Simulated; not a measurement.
Unnamed-code run on a (001) slab of KBr (cut from a parent of space group no. 225; 8 atoms in the cell): self-consistent single point.

Level of theory: PBE (plane waves, PAW; the unnamed code).

The change in words: vacuum of 7 angstrom (first run: 14 Å). Reference geometry:
```yaml
crystal:
  lattice:
    - [4.64357, 0.00000, 0.00000]
    - [-4.64357, 4.64357, 0.00000]
    - [0.00000, 0.00000, 23.85049]
  atoms:
    - { symbol: Br, position: [0.00000, 0.50000, 0.43117] }
    - { symbol: Br, position: [0.00000, 0.00000, 0.29350] }
    - { symbol: Br, position: [0.00000, 0.50000, 0.70651] }
    - { symbol: Br, position: [0.00000, 0.00000, 0.56883] }
    - { symbol: K, position: [0.00000, 0.00000, 0.43117] }
    - { symbol: K, position: [0.00000, 0.50000, 0.29350] }
    - { symbol: K, position: [0.00000, 0.00000, 0.70651] }
    - { symbol: K, position: [0.00000, 0.50000, 0.56883] }
```

Reference input (self-consistent single point, DFT, PBE, plane waves, default PAW files): basis.ecutwfc = 420 eV; kpoints.mp_grid.grid = 5 5 1; hamiltonian.xc = pbe; hamiltonian.pseudopotentials = {kind: paw} (the program's default PAW files); scf.occupations.method = fermi_dirac; scf.occupations.width = 0.01 eV. This run's input differs from it in these lines:

Unnamed-code input:
```diff
@@ -4,12 +4,12 @@
     - [-4.64357000, 4.64357000, 0.00000000]
-    - [0.00000000, 0.00000000, 23.85048800]
+    - [0.00000000, 0.00000000, 16.85049000]
   atoms:
-    - { symbol: Br, position: [0.00000000, 0.50000000, 0.43116500] }
-    - { symbol: Br, position: [0.00000000, 0.00000000, 0.29349500] }
-    - { symbol: Br, position: [0.00000000, 0.50000000, 0.70650500] }
-    - { symbol: Br, position: [0.00000000, 0.00000000, 0.56883500] }
-    - { symbol: K, position: [0.00000000, 0.00000000, 0.43116500] }
-    - { symbol: K, position: [0.00000000, 0.50000000, 0.29349500] }
-    - { symbol: K, position: [0.00000000, 0.00000000, 0.70650500] }
-    - { symbol: K, position: [0.00000000, 0.50000000, 0.56883500] }
+    - { symbol: Br, position: [1.00000000, 0.50000000, 0.40257000] }
+    - { symbol: Br, position: [0.00000000, 0.00000000, 0.20770900] }
+    - { symbol: Br, position: [1.00000000, 0.50000000, 0.79229100] }
+    - { symbol: Br, position: [0.00000000, 0.00000000, 0.59743000] }
+    - { symbol: K, position: [0.00000000, 0.00000000, 0.40257000] }
+    - { symbol: K, position: [1.00000000, 0.50000000, 0.20770900] }
+    - { symbol: K, position: [0.00000000, 0.00000000, 0.79229100] }
+    - { symbol: K, position: [1.00000000, 0.50000000, 0.59743000] }
 basis:
```

Output, abridged:

```
SCF iter   1: F=—  HF=-17297.711893 eV  |F-HF|=—  |Δ(HF+E_count)|=         —  Δρ=3.89e-4  dr2=1.34e-3  ethr=1.77e-3  ⟨swp⟩=9.5  Hψ=1266  notcnv=0
all-band conjugate gradients solve this SCF's bands
preconditioner: auto → Resta (q_TF=auto, 2.043 Å⁻¹)
SCF iter   2: F=—  HF=-17297.712190 eV  |F-HF|=—  |Δ(HF+E_count)|=   2.97e-4  Δρ=1.81e-4  dr2=2.40e-4  ethr=2.09e-6  ⟨swp⟩=3.7  Hψ=562  notcnv=0  defer=14
   [... lines left out ...]
SCF iter   4: F=—  HF=-17297.712320 eV  |F-HF|=—  |Δ(HF+E_count)|=   1.02e-4  Δρ=2.54e-5  dr2=2.48e-6  ethr=3.16e-8  ⟨swp⟩=2.0  Hψ=394  notcnv=0  defer=14
iter 5 did not close the SCF: its close was put off for the readings that it lacked (scf_convergence_deferred on its scf_iter line)
SCF iter   5: F=-17297.712321 eV  HF=-17297.712321 eV  |F-HF|=2.10e-8  |Δ(HF+E_count)|=   1.58e-6  Δρ=3.98e-6  dr2=7.88e-8  ethr=3.88e-9  ⟨swp⟩=2.0  Hψ=388  notcnv=0  defer=14
SCF iter   6: F=-17297.712321 eV  HF=-17297.712321 eV  |F-HF|=6.91e-11  |Δ(HF+E_count)|=   6.38e-9  Δρ=1.14e-6  dr2=6.09e-9  ethr=1.23e-10  ⟨swp⟩=9.8  Hψ=1069  notcnv=0
SCF 1 converged in 6 iterations: F = -17297.712321 eV  dr2 = 6.09e-9
Free energy (F): -17297.712321 eV
Internal energy: -17297.712321 eV  (E = F + TS)
E sigma→0 (E₀):  -17297.712321 eV
Fermi energy:    1.761458 eV
--- Forces (eV/Å), atoms counted from 1 ---
  atom   1  Br     0.00000000     0.00000000    -0.02151258
  atom   2  Br     0.00000000     0.00000000    -0.12097250
  atom   3  Br     0.00000000     0.00000000     0.12097250
  atom   4  Br     0.00000000     0.00000000     0.02151258
  atom   5  K      0.00000000     0.00000000    -0.01176752
  atom   6  K      0.00000000    -0.00000000     0.01400103
  atom   7  K      0.00000000    -0.00000000    -0.01400103
  atom   8  K      0.00000000     0.00000000     0.01176752
--- Stress (GPa, compression-positive) ---
        0.433143       0.000000       0.000000
        0.000000       0.433143       0.000000
        0.000000       0.000000       0.479949
  P = ⅓ Tr σ = 0.4487 GPa (4.487 kbar)
  The stress holds the Pulay correction. Without it, at fixed plane waves, as pw.x and ABINIT print it: P = 0.4445 GPa
```

The run converged in 6 iterations. Against the reference run the free energy hardly moves (within 1 meV/atom), the largest force hardly changes (0.119 to 0.121 eV/Å) and the gap on the mesh goes from 4.412 to 4.213 eV. The full log also holds: “iter 5 did not close the SCF: its close was put off for the readings that it lacked (scf_convergence_deferred on its scf_iter line)”.

The starting cell has typed, rounded lattice constants, without a prior relaxation at this level. The slab is cut from that crystal, and its faces are unrelaxed. Its lattice was rescaled by up to half a per cent. Spin polarisation is off, which suits this closed-shell, non-polar slab; a gap of a slab can lie between surface states.
